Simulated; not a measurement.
## Worked sum: formation energy of ZnGaAsSe (Pmn2₁) from the elements

Subject: the formation energy of ZnGaAsSe (Pmn2₁) from the elements. Reaction: Ga (Cmce) + Se (P3₁21) + As (R-3m) + Zn (hcp) → ZnGaAsSe (Pmn2₁). The sign is products less reactants. The value is per atom of the solid.

ZnGaAsSe (Pmn2₁), 8 atoms in the cell; this is a structure built by hand that this text hasn't matched to a measured one. Conventional cell: a = 4.0000 Å, b = 8.0275 Å, c = 5.6739 Å, α = β = γ = 90.00°.

Method: PAW, neutral cells at 0 K with nuclei at rest, on structures from PBE+D3(BJ). The program runs with its default PAW set. Other levels take these structures. The lattices are those relaxed with PBE+D3(BJ), so at other levels the solids can be strained, which adds to the spread. A D3(BJ) dispersion term was computed beside PBE and is taken off here; LDA was run without one. The PAW files were made for PBE and serve at the other functionals too. Space groups of crystals are read within 0.01 Å.

Total energies of the cells in eV, at zero smearing width. They compare only within one column; the weights balance every element.

```json
[
 {"cell": "ZnGaAsSe (Pmn2₁)", "atoms": "8", "weight": "+2", "PBE": "-34858.57790", "LDA": "-34224.05506"},
 {"cell": "Ga (Cmce)", "atoms": "4", "weight": "−1", "PBE": "-15132.05586", "LDA": "-14827.88016"},
 {"cell": "Se (P3₁21)", "atoms": "3", "weight": "−4/3", "PBE": "-16407.14960", "LDA": "-16149.75143"},
 {"cell": "As (R-3m)", "atoms": "2", "weight": "−2", "PBE": "-9712.24168", "LDA": "-9547.34032"},
 {"cell": "Zn (hcp)", "atoms": "2", "weight": "−2", "PBE": "-6638.03352", "LDA": "-6492.49100"}
]
```

PBE: 2 × (-34858.57790) − (-15132.05586) − 4/3 × (-16407.14960) − 2 × (-9712.24168) − 2 × (-6638.03352) = -8.350 eV; dividing by 16 atoms gives -0.52 eV/atom.

LDA: 2 × (-34224.05506) − (-14827.88016) − 4/3 × (-16149.75143) − 2 × (-9547.34032) − 2 × (-6492.49100) = -7.565 eV; dividing by 16 atoms gives -0.47 eV/atom.

What follows from the PBE value: A formula unit of ZnGaAsSe has 4 atoms, so it forms with -0.5219 × 4 = -2.088 eV, or -201.5 kJ/mol at 96.485 kJ/mol per eV.
